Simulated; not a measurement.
Consider ZrO₂ (space group P4_2/nmc, No. 137; a = 3.584 Å, c = 5.179 Å).

Modification: a hydrostatic pressure of 30 GPa.

Levels (PAW, earlier PAW set): PBEsol (420 eV, spin-orbit coupling left out); r2SCAN (500 eV, no SOC); HSE06 (420 eV, no SOC); PBEsol+SOC (420 eV, with spin-orbit coupling).

One geometry, relaxed with PBEsol, under each level:

| level | band gap | lowest conduction level above the VBM at special points | electron mass | pressure |
|---|---|---|---|---|
| PBEsol | 3.75 eV | Γ 3.75 eV; X 4.27 eV; M 4.42 eV; Z 4.49 eV | 1.9 mₑ along c, 0.50 mₑ across (at Γ) | 30.00 GPa |
| r2SCAN | 4.38 eV | Γ 4.38 eV; X 4.86 eV; M 5.04 eV; Z 5.12 eV | – | 35.86 GPa |
| HSE06 | 5.50 eV | Γ 5.50 eV; X 6.01 eV; M 6.16 eV | – | – |
| PBEsol+SOC | 3.75 eV | Γ 3.75 eV; X 4.27 eV; M 4.43 eV; Z 4.50 eV | 1.9 mₑ along c, 0.50 mₑ across (at Γ) | 29.99 GPa |

Single points use the geometry relaxed with PBEsol. Their cutoffs differ, which shifts pressures a little. The hybrid gap comes from the SCF mesh plus the semilocal run's edge points and a few special points and is an upper bound. Differences between runs with and without spin-orbit coupling are approximate. Load acts through the strain it causes; cell and atoms are relaxed under it. Effective masses come from finite differences of ±0.01 Å⁻¹. No phonon test of stability was made. Competing high-pressure phases were not computed. This is not the structure that ZrO2 has at room temperature and ambient pressure.
